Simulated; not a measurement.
**A computed series for Mg: response to strain**

Start from Mg in the hcp (Mg type) structure (space group P6_3/mmc, No. 194; relaxed with 0.1 eV smearing).

```xyz
2
Lattice="3.1952 0.0000 0.0000 -1.5976 2.7671 0.0000 0.0000 0.0000 5.1966" Properties=species:S:1:pos:R:3 pbc="T T T"
Mg     1.5976     0.9224     3.8974
Mg     0.0000     1.8448     1.2991
```

Cartesian axes are those of the cell as printed.

Strains are applied to the cell and any free atomic positions relax.

The values are results of an electronic-structure code, PBE, PAW, cutoff 420 eV, without spin-orbit coupling, not measurements.

Candidates:
(a) uniaxial strain ε_xx = −1.00 %
(b) uniaxial strain ε_xx = −3.00 %
(c) uniaxial strain ε_xx = +2.50 %

Notes on the quantities. energy relative to the base: free energy F.

Order them by energy relative to the base, highest first.

(b) uniaxial strain ε_xx = −3.00 % (+4.6 meV/atom), (c) uniaxial strain ε_xx = +2.50 % (+2.7 meV/atom), (a) uniaxial strain ε_xx = −1.00 % (+0.5 meV/atom)

Stability against distortions was not tested.
